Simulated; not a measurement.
A geometry from early in the relaxation of a constructed model of the (110) surface of bcc Nb, a cell of two sites (a+b, b-a) surface alloy, Zn on one Nb site of the top plane (bottom of the slab: a bare face, its two planes held).

```yaml
crystal:
  lattice:
    - [1.91155, 2.70334, 0.00000]
    - [-3.82309, 2.70334, 0.00000]
    - [0.00000, 0.00000, 28.00000]
  atoms:
    - { symbol: Nb, position: [0.50000, 0.00000, 0.29322] }
    - { symbol: Nb, position: [0.00000, 0.50000, 0.29322] }
    - { symbol: Nb, position: [0.00000, 0.00000, 0.37683] }
    - { symbol: Nb, position: [0.50000, 0.50000, 0.37683] }
    - { symbol: Nb, position: [0.50000, 0.00000, 0.46044] }
    - { symbol: Nb, position: [0.00000, 0.50000, 0.46044] }
    - { symbol: Nb, position: [0.00000, 0.00000, 0.54406] }
    - { symbol: Nb, position: [0.50000, 0.50000, 0.54406] }
    - { symbol: Nb, position: [0.50000, 0.00000, 0.62767] }
    - { symbol: Nb, position: [0.00000, 0.50000, 0.62767] }
    - { symbol: Zn, position: [0.00000, 0.00000, 0.70678] }
    - { symbol: Nb, position: [0.50000, 0.50000, 0.70678] }
```

Slab: 12 atoms, 11.6 Å thick at the start; k 11x8x1, smearing 0.1 eV, dipole-corrected; one frame; held to the start's symmetry, so lower structures may exist; no spin, no spin-orbit, no U.

Task: Which of the free atoms feel forces over three tenths of the largest in PBE run with an electronic-structure code, and what are they? Held atoms (counted from 1): 1, 2, 3, 4.

Result: 

```csv
atom,Fx (eV/Å),Fy,Fz
Nb10,0.00,0.00,0.80
Nb12,0.00,0.00,-0.79
Nb9,0.00,0.00,-0.29
```
